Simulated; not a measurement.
# TaAs: x(Lu) = 0.5, 8 atoms, Cm

Consider TaAs (space group I4_1md, No. 109; a = 3.463 Å, c = 11.733 Å).

The other end (x = 1) is LuAs (space group I4_1md, No. 109; a hypothetical phase, not in the database extracts checked): 23.77 Å³/atom, gap zero; this end may not be an ambient phase.

One thing is altered: Lu replaces 50.0 % of the Ta, ordered in a cell of 8 atoms (starting symmetry Cm) and fully relaxed.

Level of theory: PBE (PAW, no spin-orbit coupling). Settings: 14×14×7 k-points, 0.05 eV Fermi–Dirac smearing, for the changed cell.

The volume per atom rises by 2.64 Å³ (17.59 Å³ → 20.23 Å³) and the density decreases by 1.70 g/cm³ (12.08 g/cm³ → 10.38 g/cm³). The shortest interatomic distance falls by 0.0154 Å to 2.606 Å and the band gap is still zero. The mixing energy is +0.10 eV/atom (to 0.01 eV only: unlike meshes or grids) (against an end that may be hypothetical) and the mean first-shell distances is Ta–As 2.664 Å (end compound 2.622 Å), Lu–As 2.845 Å (end compound 2.895 Å).

Final structure:

```xyz
8
Lattice="6.4513 -1.7853 0.0000 6.4513 1.7853 0.0000 -1.9103 0.0000 7.0262" Properties=species:S:1:pos:R:3 pbc="T T T"
Lu    -0.9574     0.0000     3.5367
Ta    10.9907     0.0000     6.9884
Ta     1.5494     0.0000     6.2324
Lu     2.4802     0.0000     2.5794
As     6.0788     0.0000     5.6874
As     6.9140     0.0000     1.8785
As     9.4381     0.0000     4.8404
As    10.5350     0.0000     1.0550
```

Cost of the whole job for the changed cell (relaxation, final SCF and bands): about 60 core-minutes (a rough figure).

Each cell is one ordered arrangement of few atoms, which overstates ordering effects compared with a random alloy. Spin-orbit coupling, missing from the scalar runs, can matter with Ta. No phonon test of stability was made. The final runs are not spin-polarised. LuTaAs2 has a high density of states at the Fermi level and may be magnetic at this level. A zero or small gap of TaAs and LuAs can be the functional's error rather than a property of the material.
